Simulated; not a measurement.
Start of a relaxation of a free linear chain of Te atoms:

```
CELL_PARAMETERS angstrom
     11.00000     0.00000     0.00000
      0.00000    11.00000     0.00000
      0.00000     0.00000     5.60000
ATOMIC_POSITIONS crystal
  Te 0.50000 0.50000 0.00000
  Te 0.50000 0.50000 0.50000
```

These are PBE (plane waves to 420 eV, PAW) values and carry that method's errors. Mesh 1×1×54. No spin polarisation, so a magnetic state wasn't tested. One-dimensional cell, images about 11 Å apart. A hypothetical model. Values not marked SOC lack spin–orbit coupling. Fermi–Dirac width 0.02 eV. The period is free, but symmetry keeps the chain straight and evenly spaced, so bent, helical or paired chains weren't tested.

**Question.** What does it relax into, and how much energy is released?

**Answer.** The free energy falls by 0.009 eV a period.

```
CELL_PARAMETERS angstrom
     11.00000     0.00000     0.00000
      0.00000    11.00000     0.00000
      0.00000     0.00000     5.53503
ATOMIC_POSITIONS crystal
  Te 0.50000 0.50000 0.00000
  Te 0.50000 0.50000 0.50000
```
